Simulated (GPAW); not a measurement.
**σyy against uniaxial strain in zinc-blende BN (space group 216): C12 (GPAW, PBE)**

```
BN
1.0
    0.00000     1.81257     1.81257
    1.78538     0.00000     1.81257
    1.78538     1.81257     0.00000
B N
1 1
Direct
  0.00000   0.00000   0.00000
  0.75000   0.75000   0.75000
```

Method of the run: PBE, GPAW PAW datasets PBE (gpaw-data 1.0.1) (plane waves; GPAW). Settings: mode = pw; ecut = 1040 eV; xc = PBE; kpts = 18 18 18; mesh shift (steps) = 0 0 0; occupations.name = fermi-dirac; occupations.width = 0.01 eV; nbands = -8; convergence.density = 1e-06 e/electron; convergence.energy = 1e-06 eV/electron; convergence.bands = -6; symmetry.symmorphic = false; symmetry.tolerance = 0.0005; maxiter = 120. The cell above is the first row's. The rows stretch one cube axis (x) by the strain ε and hold the other two. Stress is positive in tension. In all rows fractional positions and the k mesh are held.

```
ε (%)  σyy (GPa)
-----  ---------
-1.5           ?
-1.0       -1.63
-0.5       -0.72
0.0         0.15
0.5         0.97
1.0         1.75
1.5         2.49
2.0         3.19
```

Fit σyy of the 7 rows that show it with a parabola. Least squares gives σyy = 0.146 + 1.6905·ε - 0.0848·ε². Residuals (row less fit): -0.001, 0.000, 0.004, 0.000, -0.002, -0.001, 0.002; standard error 0.003 (degrees of freedom: 4). The slope at ε = 0, 1.6905 GPa per cent, gives C12 ≈ 100 × 1.6905 = 169 GPa, for the static lattice.

**Question.** What does the fit predict for σyy at ε = -1.5, and how far is the calculated value from it?

**Answer.** σyy = 0.146 + 1.6905 × (-1.5) - 0.0848 × (-1.5)² = -2.581 GPa. The calculation gives -2.58 GPa, which the fit meets to the printed digits. The row lies outside the fitted rows, so this is an extrapolation.

Carrying the step between the two nearest rows on in a straight line would have given -2.54, off by 0.04; series whose last step already gives the withheld value aren't shown. The reference cell has the volume at which an earlier scan in this program and functional put its minimum by a fit. The runs keep the symmetry of the cell, so they don't test it for distortions. The unstrained cell stands at a pressure of -0.15 GPa, and the constants belong to that pressure. By symmetry this strain leaves no force on the atoms; the largest in the rows is 0.000 eV/Å. Cutoffs and mesh are single choices, not tested for convergence of this quantity. Series with a scatter that would blur these digits, or in which a gap closes, are not shown. Strain series were run only where this level's volume lies within 10 % of a first guess from the measured size.
